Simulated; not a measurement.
# Input and output of a self-consistent single point for SrTe (I4mm, 2 atoms in the cell) (unnamed code)

Method of the run: PBE (plane waves, PAW; the unnamed code).

The input file:

Unnamed-code input:
```yaml
crystal:
  lattice:
    - [0.00000000, 3.33999000, 3.33999000]
    - [3.33999000, 0.00000000, 3.33999000]
    - [3.33999000, 3.33999000, 0.00000000]
  atoms:
    - { symbol: Sr, position_ang: [-0.00000000, -0.00000000, 0.04999965] }
    - { symbol: Te, position_ang: [3.33999000, 3.33999000, 3.33999000] }
basis:
  ecutwfc: 420.0
kpoints:
  mp_grid:
    grid: [7, 7, 7]
hamiltonian:
  xc: pbe
  pseudopotentials:
    kind: paw
scf:
  occupations:
    method: fermi_dirac
    width: 0.05
output:
  forces: true
  eigenvalues: true
  stress: true
```

Output (repeated stretches shortened):

```
WARN dft: RAYON_NUM_THREADS=1 ignored (pool sized by the plan → 1); use --threads N
Pseudopotentials: kind: paw
Pseudopotential: Sr, paw, valence charge 10
Pseudopotential: Te, paw, valence charge 16
Crystal: 2 atoms, lattice volume = 74.519 Å³
Basis set: ecut = 420 eV, 1459 PW (Γ), exchange–correlation on 64×64×64 points (8 copies of the dense FFT grid, shifted against one another)
Bands: 17, of which v1, the nominal top of the filled ones, is band 13 counted from 1 (12 counted from 0)
Symmetry: 8 space group operations
Space group: I4mm (ITA 107), of the structure as read, at distance tolerance 4.2e-5 Å
k-points: 40 of 343 (time reversal used)
Initial density: superposition of atomic densities (neutral atoms: chi_scale 0, normalization atom), corrected by the library's trained network
Initial wavefunctions: pseudopotential atomic-orbital guess
Eigensolver: davidson
Functional: x = pbe(κ = 0.804, μ = 0.2195149727645171), c = pbe(β = 0.06672455060314922)
SCF iter   1: F=—  HF=-10527.673215 eV  |F-HF|=—  |Δ(HF+E_count)|=         —  Δρ=5.04e-4  dr2=2.72e-4  ethr=1.77e-3  ⟨swp⟩=9.3  Hψ=4495  notcnv=0
all-band conjugate gradients solve this SCF's bands
preconditioner: auto → none
SCF iter   2: F=—  HF=-10527.673727 eV  |F-HF|=—  |Δ(HF+E_count)|=   5.12e-4  Δρ=2.29e-4  dr2=5.46e-5  ethr=1.04e-6  ⟨swp⟩=3.3  Hψ=1842  notcnv=0
SCF iter   3: F=—  HF=-10527.673787 eV  |F-HF|=—  |Δ(HF+E_count)|=   6.04e-5  Δρ=1.16e-4  dr2=2.58e-5  ethr=2.10e-7  ⟨swp⟩=2.9  Hψ=1246  notcnv=0
SCF iter   4: F=—  HF=-10527.673778 eV  |F-HF|=—  |Δ(HF+E_count)|=   9.79e-6  Δρ=4.17e-5  dr2=2.20e-6  ethr=9.91e-8  ⟨swp⟩=2.0  Hψ=828  notcnv=0
iter 5 did not close the SCF: its close was put off for the readings that it lacked (scf_convergence_deferred on its scf_iter line)
SCF iter   5: F=-10527.673778 eV  HF=-10527.673778 eV  |F-HF|=4.01e-8  |Δ(HF+E_count)|=   5.68e-7  Δρ=8.52e-6  dr2=8.45e-8  ethr=8.46e-9  ⟨swp⟩=3.0  Hψ=1191  notcnv=0
SCF iter   6: F=-10527.673778 eV  HF=-10527.673778 eV  |F-HF|=4.77e-9  |Δ(HF+E_count)|=   1.10e-8  Δρ=1.89e-6  dr2=5.20e-9  ethr=3.25e-10  ⟨swp⟩=4.7  Hψ=3471  notcnv=0
SCF 1 converged in 6 iterations: F = -10527.673778 eV  dr2 = 5.20e-9
SCF converged after 6 iterations
Free energy (F): -10527.673778 eV
Harris-Foulkes:  -10527.673778 eV  (|F-HF|=4.77e-9)
Internal energy: -10527.673778 eV  (E = F + TS)
E sigma→0 (E₀):  -10527.673778 eV
Fermi energy:    7.495008 eV
--- Per-component energies (eV) ---
  E_band       = -375.444352
  E_kinetic    = 425.979288
  E_local      = -2105.178063  (includes V_loc(G=0)·N_el)
  E_nonlocal   = -107.891222
  E_hartree    = 1050.322125
  E_xc         = -298.275140
  E_vxc        = -267.099920  (∫ρ·V_xc dr)
  E_paw        = -7357.709544  (= ΣΔE_a)
  E_vpaw       = -421.896362  (= ΣTr[D̂ρ^β])
  E_aug_tail   = -0.000196  (compensation charges beyond the density's cutoff)
  E_ewald      = -2134.921025
  E_smearing   = -0.000000  (= −TS)
  E_closure    = 0.000000  (closes the sum)
  Σ components = -10527.673778   (vs F -10527.673778, Δ=0.00e0)
--- Forces (eV/Å), atoms counted from 1 ---
  atom   1  Sr     0.00000000     0.00000000    -0.12690443
  atom   2  Te    -0.00000000    -0.00000000     0.12692075
  max |Σ_I F_I| component: 1.63e-5 eV/Å
--- Stress (GPa, compression-positive) ---
        0.573228       0.000000       0.000000
        0.000000       0.573228       0.000000
        0.000000       0.000000       0.671189
  P = ⅓ Tr σ = 0.6059 GPa (6.059 kbar)
  The stress holds the Pulay correction. Without it, at fixed plane waves, as pw.x and ABINIT print it: P = 0.5947 GPa
--- Band table (eV; the first three rows and the last of 40) ---
  k-point 0: bands = ["-28.4980", "-28.4980", "-28.4872", "-28.4871", "-28.4871", "-28.0256", "-10.0189", "-10.0182", "-10.0182", "-3.3345", "6.6094", "6.6103", "6.6103", "9.4367", "9.9202", "9.9237", "9.9237"]
  k-point 1: bands = ["-28.4980", "-28.4980", "-28.4872", "-28.4871", "-28.4871", "-28.0248", "-10.0424", "-10.0195", "-10.0191", "-3.2269", "5.7977", "6.3374", "6.3385", "9.7657", "10.1814", "10.1833", "10.5586"]
  k-point 2: bands = ["-28.4981", "-28.4980", "-28.4871", "-28.4870", "-28.4870", "-28.0231", "-10.0950", "-10.0215", "-10.0211", "-2.9708", "4.6322", "5.8689", "5.8697", "9.9160", "10.8431", "10.8431", "12.0466"]
  k-point 39: bands = ["-28.5041", "-28.4978", "-28.4873", "-28.4867", "-28.4866", "-28.0138", "-10.0974", "-10.0629", "-10.0480", "-2.8577", "4.7265", "5.4344", "5.7989", "8.7909", "10.9546", "11.7799", "12.5277"]
```

The run converged in 6 iterations.

The starting cell has typed, rounded lattice constants, without a prior relaxation at this level. Its lattice was rescaled by up to half a per cent. One atom was moved a little off its site on purpose. Spin-orbit coupling is off. The unnamed code's pressure includes its estimate of the finite-basis (Pulay) stress.
